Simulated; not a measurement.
Start of a relaxation of ceria (1 1 0) on cubic SrTiO3 (1 1 0) (film strained to the substrate, started from cuts of the bulks and a machine-learned relaxation; slabs Sr5Ti5O13 and Ce6O12, which can lie off the formulas), prepared with a machine-learned potential:

```yaml
crystal:
  lattice:
    - [5.56747, 0.00000, 0.13208]
    - [0.00000, 3.93679, -0.07271]
    - [1.55474, -1.47150, 25.25748]
  atoms:
    - { symbol: Sr, position: [0.26572, 0.94039, 0.04703] }
    - { symbol: Ti, position: [0.76521, 0.43841, 0.04438] }
    - { symbol: O, position: [0.74678, 0.93838, 0.04404] }
    - { symbol: Sr, position: [0.72115, 0.99352, 0.15556] }
    - { symbol: Ti, position: [0.22048, 0.49352, 0.15522] }
    - { symbol: O, position: [0.96424, 0.46706, 0.10299] }
    - { symbol: O, position: [0.46297, 0.46250, 0.09205] }
    - { symbol: O, position: [0.21916, 0.99310, 0.15410] }
    - { symbol: Sr, position: [0.17476, 0.04855, 0.26558] }
    - { symbol: Ti, position: [0.67634, 0.54845, 0.26557] }
    - { symbol: O, position: [0.46655, 0.51817, 0.20562] }
    - { symbol: O, position: [0.96335, 0.52271, 0.21354] }
    - { symbol: O, position: [0.67655, 0.04840, 0.26528] }
    - { symbol: Sr, position: [0.63154, 0.10348, 0.37514] }
    - { symbol: Ti, position: [0.13295, 0.60330, 0.37602] }
    - { symbol: O, position: [0.88830, 0.57783, 0.32452] }
    - { symbol: O, position: [0.39225, 0.57410, 0.31732] }
    - { symbol: O, position: [0.13376, 0.10295, 0.37622] }
    - { symbol: Sr, position: [0.08861, 0.15633, 0.48421] }
    - { symbol: Ti, position: [0.58975, 0.65799, 0.48647] }
    - { symbol: O, position: [0.37890, 0.62943, 0.42906] }
    - { symbol: O, position: [0.88503, 0.63251, 0.43701] }
    - { symbol: O, position: [0.60121, 0.15720, 0.48533] }
    - { symbol: Ce, position: [0.98297, 0.74130, 0.65176] }
    - { symbol: Ce, position: [0.52609, 0.20424, 0.58033] }
    - { symbol: Ce, position: [0.92617, 0.81575, 0.80103] }
    - { symbol: Ce, position: [0.45583, 0.27917, 0.72763] }
    - { symbol: Ce, position: [0.84524, 0.89091, 0.94940] }
    - { symbol: Ce, position: [0.39950, 0.35352, 0.87665] }
    - { symbol: O, position: [0.23505, 0.23775, 0.64424] }
    - { symbol: O, position: [0.31303, 0.68360, 0.54181] }
    - { symbol: O, position: [0.77419, 0.69414, 0.55578] }
    - { symbol: O, position: [0.74081, 0.24006, 0.64873] }
    - { symbol: O, position: [0.17568, 0.31733, 0.80458] }
    - { symbol: O, position: [0.20562, 0.77765, 0.72498] }
    - { symbol: O, position: [0.70920, 0.77845, 0.72584] }
    - { symbol: O, position: [0.67245, 0.31718, 0.80350] }
    - { symbol: O, position: [0.04949, 0.41376, 0.99164] }
    - { symbol: O, position: [0.14363, 0.85897, 0.88687] }
    - { symbol: O, position: [0.63752, 0.85520, 0.87959] }
    - { symbol: O, position: [0.59811, 0.39932, 0.96981] }
```

Level of theory: PBE (plane waves to 420 eV, PAW). No spin–orbit coupling; the runs are not spin-polarised; cerium has no Hubbard term. Its k-point mesh 4×6×1, Fermi–Dirac width 0.05 eV.

Held fixed: cell quantities a, b, gamma; free forces relaxed under 0.04 eV/Å.

Question: What does it relax into, and how much energy is released?

Answer: The energy falls by 0.072 eV, and the end has space group Cm.

```yaml
crystal:
  lattice:
    - [5.56736, 0.00008, 0.13641]
    - [0.00006, 3.93675, -0.07510]
    - [1.57515, -1.48740, 25.22316]
  atoms:
    - { symbol: Sr, position: [0.26668, 0.93923, 0.04747] }
    - { symbol: Ti, position: [0.76802, 0.43838, 0.04577] }
    - { symbol: O, position: [0.75590, 0.93817, 0.04532] }
    - { symbol: Sr, position: [0.72649, 0.99383, 0.15675] }
    - { symbol: Ti, position: [0.22517, 0.49309, 0.15524] }
    - { symbol: O, position: [0.97197, 0.46656, 0.10216] }
    - { symbol: O, position: [0.46745, 0.46116, 0.09134] }
    - { symbol: O, position: [0.22470, 0.99214, 0.15335] }
    - { symbol: Sr, position: [0.18032, 0.04800, 0.26511] }
    - { symbol: Ti, position: [0.68044, 0.54800, 0.26510] }
    - { symbol: O, position: [0.47208, 0.51789, 0.20490] }
    - { symbol: O, position: [0.96815, 0.52201, 0.21313] }
    - { symbol: O, position: [0.68040, 0.04798, 0.26505] }
    - { symbol: Sr, position: [0.63451, 0.10216, 0.37345] }
    - { symbol: Ti, position: [0.13582, 0.60289, 0.37493] }
    - { symbol: O, position: [0.88876, 0.57803, 0.32514] }
    - { symbol: O, position: [0.39278, 0.57394, 0.31698] }
    - { symbol: O, position: [0.13603, 0.10379, 0.37671] }
    - { symbol: Sr, position: [0.09465, 0.15676, 0.48273] }
    - { symbol: Ti, position: [0.59315, 0.65760, 0.48437] }
    - { symbol: O, position: [0.38783, 0.62944, 0.42805] }
    - { symbol: O, position: [0.89272, 0.63471, 0.43859] }
    - { symbol: O, position: [0.60427, 0.15774, 0.48467] }
    - { symbol: Ce, position: [0.97665, 0.74179, 0.65264] }
    - { symbol: Ce, position: [0.52705, 0.20517, 0.57956] }
    - { symbol: Ce, position: [0.91777, 0.81632, 0.80176] }
    - { symbol: Ce, position: [0.44862, 0.27959, 0.72825] }
    - { symbol: Ce, position: [0.83728, 0.89074, 0.95047] }
    - { symbol: Ce, position: [0.38964, 0.35413, 0.87740] }
    - { symbol: O, position: [0.22926, 0.23708, 0.64323] }
    - { symbol: O, position: [0.31716, 0.68556, 0.54079] }
    - { symbol: O, position: [0.77069, 0.69427, 0.55742] }
    - { symbol: O, position: [0.73666, 0.23993, 0.64899] }
    - { symbol: O, position: [0.16856, 0.31803, 0.80515] }
    - { symbol: O, position: [0.19793, 0.77788, 0.72488] }
    - { symbol: O, position: [0.70239, 0.77832, 0.72572] }
    - { symbol: O, position: [0.66425, 0.31756, 0.80423] }
    - { symbol: O, position: [0.04506, 0.41058, 0.98975] }
    - { symbol: O, position: [0.13662, 0.85896, 0.88708] }
    - { symbol: O, position: [0.62946, 0.85586, 0.88081] }
    - { symbol: O, position: [0.59285, 0.40132, 0.97197] }
```
